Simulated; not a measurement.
## Band edges of wurtzite ZnO (P6_3mc) under hydrostatic pressure

Cell and atoms are relaxed with PBEsol to each stress (compression positive); bands and masses by PBE with spin-orbit coupling, rigid bands (plane waves, PAW).

```
ZnO
1.0
    3.22991     0.00000     0.00000
   -1.61495     2.79718     0.00000
    0.00000     0.00000     5.21468
Zn O
2 2
Direct
  0.33333   0.66667   0.99805
  0.66667   0.33333   0.49805
  0.33333   0.66667   0.37695
  0.66667   0.33333   0.87695
```

```tsv
stress (GPa)	ln(V/V₀) (%)	gap (eV)	mean mₑ*
-6.60	5.09	0.719	0.155
-4.40	3.26	0.745	0.159
-2.20	1.57	0.769	0.163
0	0	0.791	0.167
2.20	-1.47	0.811	0.171
4.40	-2.85	0.830	0.174
8.80	-5.39	0.863	0.180
13.20	-7.68	0.892	0.186
```

 Masses are conductivity masses at 300 K in electron masses, harmonic means over x, y and z.

Question: Estimate the bulk modulus from the two loads next to zero.

Answer: B ≈ −Δp/Δln V = 4.40 GPa/3.04 % = 145 GPa (PBEsol), a mean over this interval.

Question: How fast does the gap move on either side of zero load?

Answer: Under tension, (0.745 − 0.791) eV over -4.40 GPa = 10 meV/GPa, or about -1.4 eV per unit ln V; under compression, (0.863 − 0.791) eV over 8.80 GPa = 8 meV/GPa, or about -1.3 eV per unit ln V. The slope per GPa is smaller under compression, and row by row it falls steadily from tension to compression. Much of this comes from the crystal stiffening, so that each GPa changes the volume less; per unit ln V the two slopes are close.

Masses are those of dilute carriers in rigid bands with one relaxation time, without polarons. Third decimals of gaps are kept for the arithmetic. Every relaxation keeps the wurtzite phase (space group P6_3mc under this load), so a transition, a distortion that breaks the symmetry or fracture can't show.
